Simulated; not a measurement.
Input and output of a zone-centre phonon calculation for TcRu (P-6m2, 2 atoms in the cell).

Computed with LDA (PW92), PAW files (plane waves).

```
TcRu
1.0
    2.77663     0.00000     0.00000
   -1.38832     2.40463     0.00000
    0.00000     0.00000     4.39483
Tc Ru
1 1
Direct
  0.00000   0.00000   0.00000
  0.33333   0.66667   0.50000
```

Reference input (self-consistent single point, DFT, PBEsol, plane waves, PAW files): basis.ecutwfc = 500 eV; kpoints.mp_grid.grid = 11 11 6; hamiltonian.xc = pbesol; hamiltonian.pseudopotentials = {kind: paw} (the program's default PAW files); scf.occupations.method = gaussian; scf.occupations.width = 0.136 eV. This run's input differs from it in these lines:

Input:
```diff
@@ -14,3 +14,3 @@
 hamiltonian:
-  xc: pbesol
+  xc: lda
   pseudopotentials: { paw: { folder: ./paw }, kind: paw }
@@ -18,6 +18,4 @@
   occupations: { method: gaussian, width: 0.136 eV }
-output:
-  forces: true
-  eigenvalues: true
-  stress: true
+phonons:
+  method: dfpt
```

The program printed (abridged):

```
SCF iter   1: F=—  HF=-11045.979637 eV  |F-HF|=—  |Δ(HF+E_count)|=         —  Δρ=3.05e-1  dr2=6.71e1  ethr=3.10e-3  ⟨swp⟩=4.7  Hψ=11283  notcnv=0
all-band conjugate gradients solve this SCF's bands
preconditioner: auto → none
SCF iter   2: F=—  HF=-11043.283724 eV  |F-HF|=—  |Δ(HF+E_count)|=    2.70e0  Δρ=2.48e-1  dr2=4.64e1  ethr=3.10e-3  ⟨swp⟩=2.6  Hψ=6041  notcnv=0  defer=26
   [... lines left out ...]
SCF iter   8: F=—  HF=-11039.534311 eV  |F-HF|=—  |Δ(HF+E_count)|=   9.11e-7  Δρ=5.28e-5  dr2=1.76e-6  ethr=7.82e-9  ⟨swp⟩=2.7  Hψ=5218  notcnv=0  defer=34
SCF iter   9: F=—  HF=-11039.534311 eV  |F-HF|=—  |Δ(HF+E_count)|=   1.55e-7  Δρ=3.18e-6  dr2=2.73e-9  ethr=5.69e-9  ⟨swp⟩=1.0  Hψ=2846  notcnv=0  defer=34
SCF iter  10: F=—  HF=-11039.534311 eV  |F-HF|=—  |Δ(HF+E_count)|=  2.96e-10  Δρ=4.76e-7  dr2=4.05e-11  ethr=8.81e-12  ⟨swp⟩=2.2  Hψ=4633  notcnv=0  defer=34
SCF iter  11: F=-11039.534311 eV  HF=-11039.534311 eV  |F-HF|=0.00e0  |Δ(HF+E_count)|=  9.09e-12  Δρ=7.45e-8  dr2=5.76e-13  ethr=1.00e-12  ⟨swp⟩=6.6  Hψ=12138  notcnv=0
SCF 1 converged in 11 iterations: F = -11039.534311 eV  dr2 = 5.76e-13
DFPT response loops at Γ: preconditioner auto → Kerker (q_TF=auto, 2.753 Å⁻¹) (partly filled bands, converged f_vac=0.000) …
Free energy (F): -11039.534311 eV
Internal energy: -11039.519758 eV  (E = F + TS)
E sigma→0 (E₀):  -11039.527034 eV
Entropy (-TS):   -0.014554 eV (-7.277 meV/atom)
Fermi energy:    21.186923 eV
--- Phonons (Γ-DFPT): 4 representative perturbations + reference, on 144 of 726 k-points (Σ response iterations 12) ---
  k mesh reduced under 4 symmetry operations, with k and −k counted as one. Each operation leaves every solved displacement unchanged or reverses it
  ASR residual: 5.681e-5 → 0.000e0 eV/Å²; symmetrization residual: 1.728e-5 eV/Å²
  ASR residual per site (eV/Å²): 5.68e-5 4.72e-5
  Γ frequencies (cm⁻¹): 0.00 0.00 0.00 150.47 172.54 172.54
  non-analytic LO–TO correction: not included (Born effective charges unavailable; polar crystals: no LO–TO splitting at Γ)
```

The run converged in 11 iterations. 

Summary of the result:
| Item | Result |
|---|---|
| Free energy E − TS (on the zero of these files) | -11039.5343 eV |
| Fermi level (on the code's own zero) | 21.19 eV |
| Zone-centre frequencies (cm⁻¹; negative means imaginary) | 0, 0, 0, 150, 173, 173 |

The starting cell comes from a database of computed structures (which also holds hypothetical and non-ambient phases and stackings), without a prior relaxation at this level. Its lattice was rescaled by a random factor within 2.5 % of one. Spin polarisation is off.
